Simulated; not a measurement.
Results of LDA (PAW) for spinel CdAl2O4.

Settings: plane-wave cutoff 520 eV, 8×8×8 k mesh, Fermi–Dirac smearing 0.01 eV, scalar-relativistic PAW data made under PBE.

Computed at the level's own relaxed cell.

Predict the band gap and equilibrium lattice constant a.


* **band gap**: 2.91 eV
* **equilibrium lattice constant a**: 8.295 Å

Spin–orbit coupling is not included.

Static lattice: no zero-point or thermal effects.

The result took around 4 core-minutes (rough).
